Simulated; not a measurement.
An input for TaSe2 on WTe2 (WTe2 trigonal-prismatic (1H), a metastable form; TaSe2 trigonal-prismatic (1H); facing Se atop Te, which symmetry holds and which is mostly a maximum against sliding; layers strained to one cell):

Input:
```yaml
crystal:
  lattice:
    - [3.510164251, 0.0, 0.0]
    - [-1.755082125, 3.039891413, 0.0]
    - [0.0, 0.0, 28.08]
  atoms:
    - { symbol: Te, position: [0.666666667, 0.333333333, 0.309164133] }
    - { symbol: W, position: [0.333333333, 0.666666667, 0.374134301] }
    - { symbol: Te, position: [0.666666667, 0.333333333, 0.439119987] }
    - { symbol: Se, position: [0.666666667, 0.333333333, 0.57161466] }
    - { symbol: Ta, position: [0.333333333, 0.666666667, 0.630342881] }
    - { symbol: Se, position: [0.666666667, 0.333333333, 0.689512937] }
  symmetry: { detect: true }
basis:
  ecutwfc: 500
  ecutrho_ratio: 4
  xc_grid: 4
kpoints:
  mp_grid: { grid: [15, 15, 1] }
hamiltonian:
  xc: r2scan
  dispersion: none
  pseudopotentials: { kind: paw }
scf:
  n_extra_bands: 20
  occupations: { method: fermi_dirac, width: 0.05 }
  convergence: { dr2_threshold: 0.000000001 }
output:
  eigenvalues: true
efield:
  axis: 3
  dipole_correction: true
```

Computed with r2SCAN (plane waves to 500 eV, PAW). No spin–orbit coupling; the runs are not spin-polarised. Its k-point mesh 15×15×1, Fermi–Dirac width 0.05 eV. A dipole correction is on.

Problem. Write the closing report of this run, without the band table and long remarks, to eight decimals at most.

Solution. 
```
SCF converged after 20 iterations
an eigenvalue changed by more than its tolerance at an iteration that met the thresholds in force, so the SCF went on 2 times, its first undamped step at …
Free energy (F): -45290.415945 eV
Harris-Foulkes:  -45290.415945 eV  (|F-HF|=6.84e-10)
Internal energy: -45290.393354 eV  (E = F + TS)
E sigma→0 (E₀):  -45290.404650 eV
Entropy (-TS):   -0.022591 eV (-3.765 meV/atom)
Fermi energy:    2.868865 eV
Dipole field:    D = -0.029059 V/Å  (p = -0.048118 e·Å, saw-weighted, corrected)
Work function:   Φ+ = 5.6119 eV   Φ− = 4.7959 eV
Levels:          The Fermi level and band energies are counted from a zero that moves with the ramp; work functions are not
--- Per-component energies (eV) ---
  E_band       = -2373.239536
  E_kinetic    = 1417.026164
  E_local      = -98155.320158  (includes V_loc(G=0)·N_el)
  E_nonlocal   = -1794.404884
  E_hartree    = 48826.010184
  E_xc         = -880.588880
  E_vxc        = -916.959588  (∫ρ·V_xc dr)
  E_paw        = -30240.011593  (= ΣΔE_a)
  E_vpaw       = -624.416915  (= ΣTr[D̂ρ^β])
  E_aug_tail   = -0.000448  (compensation charges beyond the density's cutoff)
  E_vtau       = 48.694352  (kinetic-family band-sum trace: ∫τ·v_τ [+ j·A + Jᵃ·Aᵃ] dr)
  E_efield     = 0.000699  (sawtooth field / dipole correction)
  E_vefield    = 0.118181  (∫n·V_field dr)
  E_ewald      = 35541.199621
  E_core_change = -4.304059  (= ΣΔE_core)
  E_smearing   = -0.022591  (= −TS)
  E_closure    = 0.000000  (closes the sum)
  Σ components = -45290.415945   (vs F -45290.415945, Δ=0.00e0)
```

Cost: around 4 core-minutes (rough).
